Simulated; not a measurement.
(SrTe)6/(NaI)6 rock salt (001) superlattice on NaI, space group P4/nmm.

```xyz
24
Lattice="4.6174 0.0000 0.0000 0.0000 4.6174 0.0000 0.0000 0.0000 39.9407" Properties=species:S:1:pos:R:3 pbc="T T T"
Sr     0.0000     0.0000     0.0949
Te     2.3087     2.3087     0.0310
Sr     2.3087     2.3087     3.4279
Te     0.0000     0.0000     3.4517
Sr     0.0000     0.0000     6.8347
Te     2.3087     2.3087     6.8232
Sr     2.3087     2.3087    10.2089
Te     0.0000     0.0000    10.2205
Sr     0.0000     0.0000    13.6157
Te     2.3087     2.3087    13.5919
Sr     2.3087     2.3087    16.9487
Te     0.0000     0.0000    17.0126
Na     0.0000     0.0000    20.2334
I      2.3087     2.3087    20.3689
Na     2.3087     2.3087    23.6282
I      0.0000     0.0000    23.5793
Na     0.0000     0.0000    26.8456
I      2.3087     2.3087    26.8683
Na     2.3087     2.3087    30.1387
I      0.0000     0.0000    30.1160
Na     0.0000     0.0000    33.3561
I      2.3087     2.3087    33.4050
Na     2.3087     2.3087    36.7509
I      0.0000     0.0000    36.6154
```

The numbers are results of PBE (plane waves to 420 eV, PAW), not measurements. No spin–orbit coupling; with elements this heavy it can move edges by tenths of an eV. Its k-point mesh 5×5×1, Fermi–Dirac width 0.01 eV.

Q: List the levels next to the gap at Γ of this cell's own (folded) zone, from the top of the valence band (the table ends after a fixed count of bands, which can cut a degenerate set).

A: 
```json
[
 {"band": "v4", "E − E_v (eV)": "-0.112"},
 {"band": "v3", "E − E_v (eV)": "-0.112"},
 {"band": "v2", "E − E_v (eV)": "0.000"},
 {"band": "v1", "E − E_v (eV)": "0.000"},
 {"band": "c1", "E − E_v (eV)": "1.739"},
 {"band": "c2", "E − E_v (eV)": "1.879"},
 {"band": "c3", "E − E_v (eV)": "2.116"},
 {"band": "c4", "E − E_v (eV)": "2.319"}
]
```
